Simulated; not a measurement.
```xyz
48
Lattice="7.1404 0.0000 0.0000 0.0000 3.5702 0.0000 0.0000 0.0000 29.3620" Properties=species:S:1:pos:R:3 pbc="T T T"
Be     0.0000     0.0000    29.7151
In     3.5702     0.0000     0.3634
N      1.5524     0.0000     1.2392
N      5.5880     0.0000     1.2392
In     1.6839     1.7851     2.5195
In     5.4565     1.7851     2.5195
N      0.0000     1.7851     3.8767
N      3.5702     1.7851     3.6746
In     0.0000     0.0000     5.1102
In     3.5702     0.0000     4.9743
N      1.8268     0.0000     6.2987
N      5.3137     0.0000     6.2987
In     1.8190     1.7851     7.5639
In     5.3214     1.7851     7.5639
N      0.0000     1.7851     8.7765
N      3.5702     1.7851     8.8674
In     0.0000     0.0000    10.0358
In     3.5702     0.0000    10.1384
N      1.7464     0.0000    11.3443
N      5.3940     0.0000    11.3443
In     1.6650     1.7851    12.6080
In     5.4754     1.7851    12.6080
N      0.0000     1.7851    14.0551
N      3.5702     1.7851    13.7012
Be     0.0000     0.0000    14.7900
In     3.5702     0.0000    14.8623
S      1.5908     0.0000    16.3491
S      5.5496     0.0000    16.3491
Be     1.7272     1.7851    17.5128
Be     5.4133     1.7851    17.5128
S      0.0000     1.7851    18.7569
S      3.5702     1.7851    18.6415
Be     0.0000     0.0000    19.9285
Be     3.5702     0.0000    19.8489
S      1.8070     0.0000    21.0683
S      5.3334     0.0000    21.0683
Be     1.8011     1.7851    22.2574
Be     5.3393     1.7851    22.2574
S      0.0000     1.7851    23.4087
S      3.5702     1.7851    23.4658
Be     0.0000     0.0000    24.5931
Be     3.5702     0.0000    24.6586
S      1.7416     0.0000    25.8073
S      5.3988     0.0000    25.8073
Be     1.6564     1.7851    27.0071
Be     5.4840     1.7851    27.0071
S      0.0000     1.7851    28.3233
S      3.5702     1.7851    27.9786
```

All values below come from PBE (plane waves to 420 eV, PAW). No spin–orbit coupling; PBE gaps are too small against experiment. Its k-point mesh 5×9×1, Fermi–Dirac width 0.01 eV.

Problem. This cell holds two materials in layers. Name them, and give its gap.

Solution. A (001) superlattice of 6 double layers of InN and 6 of BeS (both in the zinc blende type), in-plane lattice that of InN; at each interface one plane holds the two cations half and half, in a 2x1 pattern; the cell holds Be12In12N12S12 (InN held in this type, which need not be the stable form).
- strain of bulk BeS held on this lattice, in plane and along the normal = +3.55 %, then -2.80 %
- PBE gap of the superlattice over the mesh and listed points off it = 0.57 eV
- slope of the mean potential energy in InN = +1.1 MV/cm × e
- slope of the mean potential energy in BeS = +2.2 MV/cm × e
